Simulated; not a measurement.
Candidates (primitive cells; geometry: relaxed with this functional, without spin-orbit coupling):
A. TiC (Fm-3m), a = b = c = 3.0358 Å, α = β = γ = 60.00°
B. LaBi (Fm-3m), a = b = c = 4.6366 Å, α = β = γ = 60.00°
C. LaAs (Fm-3m), a = b = c = 4.3209 Å, α = β = γ = 60.00°
D. SnAs (Fm-3m), a = b = c = 4.040 Å, α = β = γ = 60.00°
E. NbC (Fm-3m), a = b = c = 3.146 Å, α = β = γ = 60.00°

Task: Rank these by resistivity at 300 K (lowest first), as the program with PBEsol, DFPT electron-phonon coupling, linearised Boltzmann equation gives it.

Result: D (7.8 μΩ·cm), A (12.5 μΩ·cm), E (18.1 μΩ·cm), B (42 μΩ·cm), C (68 μΩ·cm)

TiC, NbC and SnAs are metals; LaAs and LaBi are semimetals, whose few carriers, and so resistivities, depend on the band overlap that PBEsol gives. Harmonic phonons alone scatter; means over directions. Halving the electron mesh moves these values by up to 12 %; q meshes are mostly untested. Some of the runs warned that the eigensolver left states short of its tolerance. Spin-orbit coupling is left out.

Formula and space group known from diffraction (Crystallography Open Database), not checked to be the room-temperature form: LaAs (Fm-3m), LaBi (Fm-3m), SnAs (Fm-3m). The missing spin-orbit coupling matters most for LaBi (Fm-3m).
